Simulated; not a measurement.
## an ordered model of crystalline InGaZnO4 (ordered Ga and Zn layers): the defect O vacancy

Method: PBE, PAW (plane waves to 420 eV). The supercell holds 189 host sites (3×3×1 repeats of a cell of 21 atoms), with a 2×2×1 Γ-centred k-point sampling for the final energies. Site at the start: the O(4) site. Finite-size correction: monopole term and site-potential alignment. Dielectric constants: PBE linear response of the host. Host gap at this level: 1.11 eV. Finite-size and sampling errors can reach tenths of an eV here. PBE underestimates the host's gap, which shifts levels and can delocalise carriers. Spin–orbit coupling is left out, which matters little for these band edges. Each state is the lowest found from its start.

Charges with a result: +2, +1, 0, −1. Others weren't obtained, and one of them could lie lower, also by skipping a charge.

```
charge         moment (μB)  point group  largest move off a lattice site (Å)  image correction with alignment (eV)
------  ------------------  -----------  -----------------------------------  ------------------------------------
+2      not spin-polarised          C3v                                 0.38                                  0.25
+1*               quenched          C3v                                 0.35                                     –
0*      not spin-polarised          C3v                                 0.30                                     –
−1†               quenched            –                                 0.31                                  0.05
```

* At this level the carrier isn't localised at the defect: at charge +1 electrons occupy the conduction band; at charge 0 electrons occupy the conduction band. Such a state is shallow or no state of the defect, and this cell gives it no level.

† Not settled in this cell, so no level is given: charge −1: forces over 0.15 eV/Å on the final mesh, a level filled in part, carriers not clearly localised, level within 0.1 eV of a band edge or past it.

Point groups are those of the whole cell at tolerances of 0.03 and 0.1 Å ("near" where only the looser one holds); none is given for unsettled states.

Starting moments that weren't kept: charge +1 began with 1 μB and ended with 0.0; charge −1 began with 1 μB and ended with 0.0.

Flagged in the runs: a doubtful potential alignment, a host whose relaxation on this sampling wasn't shown to rest, host ions not shown at rest.

All states together cost very roughly 8 core-hours.
